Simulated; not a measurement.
Response to strain in HgF2

Take HgF$_{2}$ in the fluorite structure (space group Fm-3m, No. 225; a = 5.539 Å) as the base. Axes: x, y, z lie along the cube axes.

Strains are applied to the cell and any free atomic positions relax.

Method: plane-wave PAW DFT at the PBEsol level (unnamed code 420 eV), spin-orbit coupling left out.

Notes on the quantities. energy relative to the base: free energy F; pressure: mean of the normal stresses, compression positive.

| case | shortest interatomic distance | band gap | energy relative to the base | pressure |
|---|---|---|---|---|
| base | 2.398 Å | 0.80 eV | 0 meV/atom | 0.01 GPa |
| tensor shear ε_xy = +0.29 % | 2.394 Å | 0.79 eV | 0.0 meV/atom | 0.01 GPa |
| tensor shear ε_xy = +1.71 % | 2.372 Å | 0.74 eV | +0.3 meV/atom | 0.13 GPa |
| tensor shear ε_xy = +0.57 % | 2.389 Å | 0.77 eV | 0.0 meV/atom | 0.02 GPa |
| tensor shear ε_xy = +1.14 % | 2.381 Å | 0.76 eV | +0.1 meV/atom | 0.06 GPa |
| tensor shear ε_xy = +1.43 % | 2.376 Å | 0.75 eV | +0.2 meV/atom | 0.09 GPa |
| tensor shear ε_xy = +2.00 % | 2.368 Å | 0.74 eV | +0.5 meV/atom | 0.17 GPa |
| tensor shear ε_xy = +0.86 % | 2.385 Å | 0.76 eV | +0.1 meV/atom | 0.04 GPa |

Spin-orbit coupling, missing from the scalar runs, can matter with Hg. Stability against distortions was not tested.
